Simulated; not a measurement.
## By hand: formation energy of PbSi (zinc blende, F-43m) from the elements

Subject: the formation energy of PbSi (zinc blende, F-43m) from the elements. Reaction: Si (diamond) + Pb (fcc) → PbSi (zinc blende). Negative: the products are lower in energy. The value is per atom of the solid.

PbSi (zinc blende, F-43m), 2 atoms in the cell; this is a structure built by hand that this text hasn't matched to a measured one. Conventional cell: a = b = c = 6.2140 Å, α = β = γ = 90.00°.

Method: PAW, neutral cells at 0 K with nuclei at rest, on structures from PBE+D3(BJ). The program runs with its default PAW set. Other levels take these structures. The lattices are those relaxed with PBE+D3(BJ), so at other levels the solids can be strained, which can change the spread between levels. The PBE runs included a D3(BJ) dispersion term, which is taken off here; the RPBE runs had none. The runs are scalar-relativistic, without spin-orbit coupling.

Total energies of the cells in eV, at zero smearing width. They compare only within one column; the weights balance every element.

| cell | atoms | weight | PBE | RPBE |
|---|---|---|---|---|
| PbSi (zinc blende) | 2 | +2 | -12541.31168 | -12559.66236 |
| Si (diamond) | 2 | −1 | -1271.61126 | -1277.78502 |
| Pb (fcc) | 1 | −2 | -11906.40558 | -11921.63707 |

PBE: 2 × (-12541.31168) − (-1271.61126) − 2 × (-11906.40558) = 1.799 eV; dividing by 4 atoms gives 0.45 eV/atom.

RPBE: 2 × (-12559.66236) − (-1277.78502) − 2 × (-11921.63707) = 1.734 eV; dividing by 4 atoms gives 0.43 eV/atom.

What follows from the PBE value: A formula unit of PbSi has 2 atoms, so it forms with 0.4498 × 2 = 0.900 eV, or 86.8 kJ/mol at 96.485 kJ/mol per eV.
